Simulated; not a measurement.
System: HgI2 (P4₂/nmc, No. 137, 24 atoms in the cell; start mp-568742). Method: PBE (plane waves, PAW).

Run with plane-wave cutoff 500 eV, 6×6×4 k mesh (along the axes of the cell as run), Fermi–Dirac smearing 0.05 eV, scalar-relativistic PAW data made under PBE.

Cell (relaxed at this level):

HgI$_{2}$ is taken in the tetragonal space group P4₂/nmc, origin choice 1 (No. 137), Pearson symbol tP24. Lattice parameters: a = 9.1412 Å, b = 9.1412 Å, c = 14.0408 Å, α = 90.00°, β = 90.00°, γ = 90.00°. Hg on 8g is surrounded by 4 I at 2.854–2.873 Å (tetrahedral). I1 on 4c has 2 Hg at 2.862 Å (bent). I2 on 4d sees 2 Hg at 2.873 Å (bent). I3 on 8f has 2 Hg at 2.854 Å (bent). (Neighbours: up to the widest gap in distance over summed covalent radii, below 1.35, at either atom; cation-cation and far metal-metal contacts left out.)

Q: Give the computed band gap.

A: 
* **band gap**: 1.52 eV (on the SCF k mesh)

Note: the relaxation could not lower the start's symmetry, so the cell can be a saddle point above a distorted one.

Spin–orbit coupling is not included; with these elements it can move the gap by several tenths of an eV or more.

The result took about 70 core-minutes (a rough figure).

A start named mp-… is a Materials Project structure, which need not be a measured phase.
